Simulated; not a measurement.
Checking a run of the program on a (001) slab of SiS2 (cut from a parent of space group no. 72; 24 atoms in the cell). The aim is a self-consistent single point with DFT, PBE, plane waves, PAW files.

Cell that was meant: a = 5.8178 Å, b = 9.9378 Å, c = 19.7103 Å, α = 90.00°, β = 90.00°, γ = 90.00°.

Part of the input:

Input:
```yaml
hamiltonian:
  xc: pbe
  pseudopotentials: { paw: { folder: ./paw }, kind: paw }
efield:
  axis: 1
  dipole_correction: true
scf:
  occupations: { method: cold, width: 0.0073 Ry }
output:
  forces: true
  eigenvalues: true
```

The program printed (abridged):

```
WARN basis.ecutwfc = 420 eV, the default
WARN dft: RAYON_NUM_THREADS=1 ignored (pool sized by the plan → 1); use --threads N
   [... lines left out ...]
Bands: 88, of which v1, the nominal top of the filled ones, is band 64 counted from 1 (63 counted from 0)
Symmetry: 1 space group operations
k-points: 4 of 6 (time reversal used)
Initial density: superposition of atomic densities (neutral atoms: chi_scale 0, normalization atom)
Initial wavefunctions: pseudopotential atomic-orbital guess
Eigensolver: davidson
Functional: x = pbe(κ = 0.804, μ = 0.2195149727645171), c = pbe(β = 0.06672455060314922)
SCF iter   1: F=—  HF=-19542.490439 eV  |F-HF|=—  |Δ(HF+E_count)|=         —  Δρ=4.76e-2  dr2=7.39e1  ethr=3.10e-3  p=8.642 e·Å  D=1.37e0 V/Å  ΔV_dip=-7.98 eV  dr2_dipole=5.08e1  V_vac-E_F(+/−)=-0.77/6.14 eV  ⟨swp⟩=10.2  Hψ=2396  notcnv=0  defer=33
all-band conjugate gradients solve this SCF's bands
efield: sawtooth ramp at fractional position 0.8493 (placed from the atoms, in the widest stretch of the axis that holds none …
   [... lines left out ...]
WARN: efield: at this solve's end the planar-averaged density reaches 1.58e-1 e/Å³ inside the ramp window [0.6774, 0.1212] (bound 1e-5 e/Å³) …
SCF 1 converged in 24 iterations: F = -19523.057154 eV  dr2 = 9.79e-8
the forces of this run sum to 7.113e1 eV/Å along one axis, over √24 times 1.000e-2 eV/Å (the walk's relax.f_tol, or that key's default on a run that moves no …
Stability not checked (fill_not_monotonic)
Free energy (F): -19523.057154 eV
Internal energy: -19523.054683 eV  (E = F + TS)
E sigma→0 (E₀):  -19523.056330 eV
Entropy (-TS):   -0.002471 eV (-0.103 meV/atom)
Fermi energy:    -1.561390 eV
   [... lines left out ...]
Levels:          The Fermi level and band energies are counted from a zero that moves with the ramp; work functions are not
   [... lines left out ...]
  atom  19  S      0.74822817    -0.60601046    -0.29356787
  atom  20  S     -0.32875992     0.04281963    -0.16000308
  atom  21  S      0.07638391     0.11658074    -0.21622025
  atom  22  S     -1.05460904    -0.63535734    -0.22474467
  atom  23  S     -9.60342312    -0.09913287    -0.19685956
  atom  24  S     -3.14213398     0.68219245    -0.29869538
```

Problem. Can these results be used? Check the input.

Solution. The run is not sound. The fault is a dipole correction along a periodic direction. The correction puts a jump of the potential into the vacuum, so its axis must be the surface normal. To fix it, set the axis across the vacuum. The run converged in 24 iterations without an error; against the sound input the free energy goes up by 110 meV/atom and the largest force goes from 1.097 to 9.743 eV/Å.

The sound input it was made from differs as follows (other fixes are possible):
```diff
-efield:
-  axis: 1
-  dipole_correction: true
+  stress: true
```

With that input, the run converged in 24 iterations: free energy E − TS (on the zero of these files) -19525.6902 eV; pressure averaged over the cell with its vacuum -0.11 GPa; largest force (vector length) 1.097 eV/Å (DFT, PBE, plane waves, PAW files).

On the sound input: the starting cell comes from a database of computed structures (which also holds hypothetical and non-ambient phases and stackings), without a prior relaxation at this level. The slab is cut from that crystal, and its faces are unrelaxed. One face ends on Si and the other on S, so the slab can carry a dipole along c. This input leaves it uncorrected, so its energy and forces hold a spurious field across the vacuum; a dipole correction along c would remove that. Its lattice was rescaled in the plane by a random factor within 2.5 % of one. Spin polarisation is off, though cut faces can carry moments. Forces in this geometry exceed 1 eV/Å.
